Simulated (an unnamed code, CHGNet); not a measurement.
# VSi₂ (P6₂22, No. 180): properties by level of theory

```csv
level (code),equilibrium lattice constant a (Å),c axis length (Å)
CHGNet 0.3.0,4.548,6.392
CHGNet-r²SCAN,4.457,6.493
LDA (unnamed code),4.491,6.278
PBEsol (unnamed code),4.522,6.323
PBE-D3(BJ) (unnamed code),4.497,6.296
PBE-D4 (unnamed code),4.513,6.314
```

The unnamed code's density-functional and Hartree–Fock values are scalar-relativistic unless marked +SOC, with PAW data made under PBE.

The crystal itself was run without spin with LDA, PBEsol, PBE-D3(BJ), PBE-D4; a magnetic state was not tried in these runs.

The two CHGNet rows were run on the mirror-image form, P6₄22 (No. 181), which has the same lattice constants by symmetry.

Static lattice: no zero-point or thermal effects.

The unnamed code is a first-principles code.
